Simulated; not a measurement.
ZnSe under load (space group I-4m2), r2SCAN with spin-orbit coupling, rigid bands. Condition of this run: uniaxial stress along [001] of 4 GPa (compression positive) (the target of the relaxation). Band gap 1.66 eV, N_c = 1.24e18 cm⁻³ and N_v = 6.93e18 cm⁻³ at 300 K, conductivity masses along y (a = (0.00, 2.94, 2.50) Å; b = (2.94, 0.00, 2.50) Å; c = (2.94, 2.94, 0.00) Å) of 0.135 mₑ (electrons) and 0.641 mₑ (holes). Take k_BT = 0.02585 eV.

Problem. A film of it is 3 nm thick, with its normal along the direction named. Estimate the confinement energies in an infinite well.

Solution. ħ²π²/(2m t²) = 0.376 eV·nm²/(m/mₑ × t²) gives 309 meV for electrons and 65.2 meV for holes, so the gap would widen to about 2.03 eV. Finite barriers and nonparabolic bands lower this, and with several valleys or bands the heaviest mass along the normal sets the lowest level, not this average.

Problem. Find the intrinsic carrier density and the intrinsic Fermi level.

Solution. n_i = √(N_c N_v) exp(−E_g/2k_BT) = 2.93e18 × exp(−32.11) = 3.3e4 cm⁻³. The level lies (k_BT/2) ln(N_v/N_c) = 22 meV from mid-gap (positive towards the conduction band). Each 0.1 eV added to the gap lowers n_i by a factor of 6.9.

Problem. What thermal injection velocity √(2k_BT/πm) limits a ballistic channel along the direction named?

Solution. 1.46e7 cm/s for electrons and 6.72e6 cm/s for holes, a ratio of √(m_h/m_e) = 2.18, for dilute carriers.

Rigid bands with the computed gap; masses take one relaxation time for all states. Geometry: cell and atoms relaxed with PBEsol.
